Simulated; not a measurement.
Cost and result by functional for the adsorption energy of Cl on the 1x1 (0001) surface of corundum (cut with top plane Al), one in a 1x1 cell, started at the site 'hollow Al-O-O-O over O at depth 2.3 Å', in the program (plane waves, PAW). Single points on the PBE structure, on one kind of machine; costs are rough ratios of the slab run's core time (references not counted) to the cheapest single point. r2SCAN's cost holds its higher cutoff (500 against 420 eV). Differences are taken against r2SCAN for comparison alone: no measured value is at hand, so the table doesn't rank accuracy. The points keep PBE's geometry, so the relaxation of a polaron and the settling of charge on one site are left out.

Host crystal: corundum, with a band gap (PBE, scalar-relativistic without spin-orbit coupling).

Slab: 21 atoms, 6.7 Å thick at the start under the adsorbate (thin: gaps and levels are the slab's own); k 6x6x1, smearing 0.01 eV, dipole-corrected; 9 atoms held, the rest relaxed; no symmetry held; spin-polarised, ending with about 1.0 μB a cell, a value that depends on the mesh; orders that need a larger cell were not tried, no spin-orbit, no U, no dispersion correction. The slab shows no gap over 0.04 eV on its mesh. At the end it is bonded to Al. In PBE it is, or lies within 0.03 eV of, the lowest of the starts that converged. These notes are the PBE run's. r2SCAN: The program's check for a lower electronic state was not made. Adsorption energies are against ½ Cl2(g). A negative adsorption energy means that the adsorbate is more stable on the surface than in its reference.

```tsv
functional	relative cost	adsorption energy (eV)	less r2SCAN (eV)
RPBE	1	-0.32	-0.05
r2SCAN	2	-0.27	0.00
PBE (the relaxed run's value)	–	-0.30	-0.03
```

The values span 0.05 eV, while the single points' costs differ by a factor of roughly 2. Differences are of unrounded values.

The program is a quantum-chemistry and plane-wave code.
